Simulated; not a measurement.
## Al vacancy + 1 H in wurtzite AlN

Computed with PBE, PAW (plane waves to 420 eV). The supercell holds 96 host sites (3×2×2 repeats of the 8-atom orthorhombic cell), with a 2×2×2 shifted k-point sampling for the final energies. Sites at the start: the Al site; 1 H on the vacancy's neighbours. Finite-size correction: monopole term and site-potential alignment. Dielectric constants: PBE linear response of the host. Host gap at this level: 4.03 eV. A cell of this size leaves errors of a few tenths of an eV. The semilocal functional narrows the gap, so deep levels can fall outside it. Spin–orbit coupling is left out. Each state is the lowest found from its start.

Formation energies E_f are given with the Fermi level at the valence-band maximum. Chemical conditions: Al-rich (Δμ(Al) = 0.00 eV, Δμ(H) = -0.003 eV, bounded by AlH3 (R-3c); only phases computed here count, gases as isolated molecules at 0 K); N-rich (Δμ(Al) = -2.74 eV, Δμ(H) = -0.34 eV, bounded by NH3 molecule; only phases computed here count, gases as isolated molecules at 0 K). Reference phases: Al: fcc Al, H: H2 molecule in a box.

```
charge                 moment (μB)  largest move off a lattice site (Å)  image correction with alignment (eV)  E_f, Al-rich (eV)  E_f, N-rich (eV)  above the lowest spin state (eV)
------  --------------------------  -----------------------------------  ------------------------------------  -----------------  ----------------  --------------------------------
+1                             1.0                                 0.27                                  0.02               6.64              4.24                              0.00
0       0 in all, 0.49 on one atom                                 0.26                                  0.00               6.77              4.36                              0.00
0               not spin-polarised                                 0.23                                  0.00               7.00              4.60                              0.23
−1                             1.0                                 0.19                                  0.39               7.66              5.26                              0.00
−2              not spin-polarised                                 0.25                                  1.20               9.46              7.06                              0.00
```

Starting moments that weren't kept: charge 0 began with 2 μB and ended with 0.0. Charge +1 was started only at 1 μB; its high-spin state of 3 μB wasn't tried and may lie lower, which would raise ε(+1/0).

Transition levels above the valence-band maximum: ε(+1/0) = 0.13 eV; ε(0/−1) = 0.90 eV; ε(−1/−2) = 1.80 eV. On the lower envelope of the bound states, inside the gap: (+1/0) at 0.13 eV; (0/−1) at 0.90 eV; (−1/−2) at 1.80 eV.

Flagged in the runs: a host whose relaxation on this sampling wasn't shown to rest, a strain field that reaches the edge of the cell.
